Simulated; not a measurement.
**NbSi2: response to strain**

The reference is NbSi₂ (space group P6_222, No. 180; a = 4.7675 Å, c = 6.5758 Å). Axes: x lies along a and z along c of the hexagonal cell.

Strains are applied to the cell and any free atomic positions relax; under biaxial strain the out-of-plane vector relaxes too.

Calculations: unnamed code, PBEsol, PAW, cutoff 420 eV, scalar-relativistic without spin-orbit coupling.

Notes on the quantities. pressure: mean of the normal stresses, compression positive.

```csv
case,space group,pressure,shortest interatomic distance
base,P6_222 (No. 180),0.0 GPa,2.558 Å
"biaxial strain −0.61 %, plane normal [001], relaxed out of plane",P6_222 (No. 180),1.8 GPa,2.559 Å
"biaxial strain +0.69 %, plane normal [001], relaxed out of plane",P6_222 (No. 180),-1.9 GPa,2.557 Å
"biaxial strain +0.83 %, plane normal [001], relaxed out of plane",P6_222 (No. 180),-2.2 GPa,2.557 Å
"biaxial strain +2.39 %, plane normal [001], relaxed out of plane",P6_222 (No. 180),?,?
isotropic strain +4.52 %,P6_222 (No. 180),-18.7 GPa,2.673 Å
tensor shear ε_yz = +0.87 %,C2 (No. 5),0.0 GPa,2.546 Å
```

Complete the table.


- biaxial strain +2.39 %, plane normal [001], relaxed out of plane, pressure: -5.9 GPa
- biaxial strain +2.39 %, plane normal [001], relaxed out of plane, shortest interatomic distance: 2.555 Å

Without a gap, meshes like the base's 11×11×7 leave anisotropic stresses uncertain by several tenths of a GPa, and small strain energies with them. Stability against distortions was not tested. The final runs are not spin-polarised. An odd electron count without spin: NbSi2.
